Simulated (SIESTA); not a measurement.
## Several settings converged on TiC (I4mm, 2 atoms in the cell)

```xyz
2
Lattice="0.0000 2.1585 2.1585 2.1585 0.0000 2.1585 2.1585 2.1585 0.0000" Properties=species:S:1:pos:R:3 pbc="T T T"
Ti     0.0000     0.0000     0.0500
C      2.1585     2.1585     2.1585
```

Base method: GGA PBE, numerical atomic orbitals TZP, PseudoDojo PBE standard norm-conserving potentials (rewritten from UPF to PSML) run with SIESTA.

Base settings: XC.functional = GGA; XC.authors = PBE; potentials = PseudoDojo PBE standard; PAO.BasisSize = TZP; PAO.EnergyShift = 0.01 Ry; MeshCutoff = 300 Ry; kgrid.MonkhorstPack = 5 5 5; OccupationFunction = FD; ElectronicTemperature = 0.1 eV; MaxSCFIterations = 150.

**The setting MeshCutoff**

Moved along: MeshCutoff, with the base's potentials.

The second cell is the first with its lattice scaled by 0.98.

The k-point mesh stays at the base's, so the ladder's end is converged at best in this setting alone.

Only quantities that move along the ladder and can be compared are tabulated.

| MeshCutoff | free energy less the last step's (meV/atom) | energy of the compressed cell less the first (meV/atom) | pressure (GPa) | largest difference of a force vector from the last step's (eV/Å) |
|---|---|---|---|---|
| 135 Ry (144 Ry used) | -7.67 | 35.46 | 1.11 | 0.013 |
| 255 Ry (256 Ry used) | -0.67 | 33.41 | 1.28 | 0.003 |
| 450 Ry (456 Ry used) | 0.09 | 33.46 | 0.77 | 0.006 |
| 600 Ry (712 Ry used) | 0.00 | 33.60 | 0.85 | 0.000 |

Coarsest MeshCutoff that holds the pressure within 0.2 GPa of the last step, with all finer ones: 300 Ry (the base run, at 0.92 GPa); 255 Ry (256 Ry used) is off by 0.44 GPa.

Coarsest MeshCutoff that holds the free energy within 1 meV/atom of the last step, with all finer ones: 255 Ry (256 Ry used); the step before is off by 7.7 meV/atom.

Coarsest MeshCutoff that holds the energy of the compressed cell less the first within 0.5 meV/atom of the last step, with all finer ones: 255 Ry (256 Ry used); the step before is off by 1.9 meV/atom.

**The setting basis size**

Moved along: PAO.BasisSize.

The second cell is the first with its lattice scaled by 0.98.

The mesh stays at the base's, so the ladder's end is converged at best in this setting alone.

The sets are ordered by size and need not be nested.

Only quantities that move along the ladder and can be compared are tabulated.

```tsv
basis (functions)	energy of the compressed cell less the first (meV/atom)	pressure (GPa)	largest difference of a force vector from the last step's (eV/Å)
SZ (14)	-12.26	-12.01	0.029
SZP (22)	38.62	2.26	0.024
DZ (24)	29.04	-0.32	0.016
DZP (32)	37.12	1.89	0.012
TZP (42)	33.48	0.92	0.000
```

Coarsest basis (functions) that holds the energy of the compressed cell less the first within 2 meV/atom: not settled: the last two steps still differ by 3.6 meV/atom, over half the tolerance, so the ladder does not show it.

Coarsest basis (functions) that holds the forces within 0.02 eV/Å: not settled: the last two steps still differ by 0.012 eV/Å, over half the tolerance, so the ladder does not show it.

Coarsest basis (functions) that holds the pressure within 0.5 GPa: not settled: the last two steps still differ by 0.97 GPa, over half the tolerance, so the ladder does not show it.

On the base run: the starting cell has typed, rounded lattice constants, without a prior relaxation at this level. Its lattice was rescaled by up to half a per cent. One atom was moved a little off its site on purpose. Spin polarisation is off. Values carry the incompleteness of an atom-centred basis. Without a gap this mesh is coarse (it stands for a supercell whose shortest vector is 15 Å).

Left out of this page: 1 run of the series failed or unconverged; 1 run of the series outside the window shown, repeating another row's setting, or not comparable.
